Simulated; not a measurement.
Strongest site found for several adsorbates on hcp Ru (0001).

The numbers are results of PBE (plane waves to 420 eV, PAW), not measurements.

Counted are starts at which the adsorbate stayed whole and on top. Thin slabs; no dispersion, zero-point or thermal terms; negative values mean binding.

| adsorbate, area an adsorbate | reference | bonded to | E_ads (eV) | shortest bond to the host (Å) |
|---|---|---|---|---|
| CO, 26 Å² | CO(g) | Ru | -1.90 | 1.89 |
| N, 26 Å² | ½ N2(g) | 3 Ru | (withheld) | 1.93 |
| F, 26 Å² | ½ F2(g) | 3 Ru | (withheld) | 2.28 |
| H, 26 Å² | ½ H2(g) | 3 Ru | (withheld) | 1.90 |
| Cl, 26 Å² | ½ Cl2(g) | 3 Ru | -2.32 | 2.49 |
| Al, 26 Å² | an atom of fcc Al | 3 Ru | -0.56 | 2.49 |
| H, 6 Å² | ½ H2(g) | 3 Ru | -0.57 | 1.88 |
| Cu, 6 Å² | an atom of fcc Cu | 3 Ru | -0.19 | 2.64 |
| S, 6 Å² | ⅛ S8(g) | 3 Ru | -0.79 | 2.33 |

Task: Some entries are withheld; supply them.

Result: 
- N, 26 Å², E_ads (eV): -0.92
- F, 26 Å², E_ads (eV): -2.91
- H, 26 Å², E_ads (eV): -0.64
